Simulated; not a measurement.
# Mo on the Si site (Mo_Si) in 6H silicon carbide

Computed with PBE, PAW (plane waves to 420 eV). Cell: 144 sites, 3×2×1 repeats of a cell of 24 atoms; final energies on a 2×2×1 shifted mesh. Site at the start: the Si(h) site. Charged cells carry a point-charge image correction with potential alignment at far atoms. Dielectric constants: PBE linear response of the host. Host gap at this level: 2.01 eV. These values are not converged in cell size to better than tenths of an eV. Levels are measured in PBE's own, too narrow, gap. Spin–orbit coupling is left out. Each state is the lowest found from its start.

Formation energies E_f are given with the Fermi level at the valence-band maximum. Chemical conditions: C-rich (Δμ(Si) = -0.41 eV, Δμ(Mo) = -0.67 eV, bounded by tetragonal MoSi2; only phases computed here count, gases as isolated molecules at 0 K); Si-rich (Δμ(Si) = 0.00 eV, Δμ(Mo) = -1.49 eV, bounded by tetragonal MoSi2; only phases computed here count, gases as isolated molecules at 0 K). Reference phases: Mo: bcc Mo, Si: silicon.

Charges with a result: +2, +1, 0, −1. Others weren't obtained, and one of them could lie lower, also by skipping a charge.

```csv
charge,moment (μB),largest move off a lattice site (Å),image correction with alignment (eV),"E_f, C-rich (eV)","E_f, Si-rich (eV)",above the lowest spin state (eV)
+2,not spin-polarised,0.08,0.83,2.95,4.17,0.00
+1,1.0,0.11,0.27,3.31,4.54,0.00
0,2.0,0.15,0.00,4.19,5.41,0.00
0,not spin-polarised,0.14,0.00,4.69,5.91,0.50
−1†,3.0,0.16,0.00,–,–,0.00
−1†,3.0,0.16,0.00,–,–,0.00
```

† Not settled in this cell, so no level is given: charge −1: carriers not clearly localised, level within 0.1 eV of a band edge or past it.

Starting moments that weren't kept: charge −1 began with 1 μB and ended with 3.0.

No other site or start that was run ended lower by more than 0.1 eV.

Transition levels above the valence-band maximum: ε(+2/+1) = 0.36 eV; ε(+1/0) = 0.87 eV. With a charge missing or unsettled, these needn't be thermodynamic levels.

Flagged in the runs: a host whose relaxation on this sampling wasn't shown to rest.
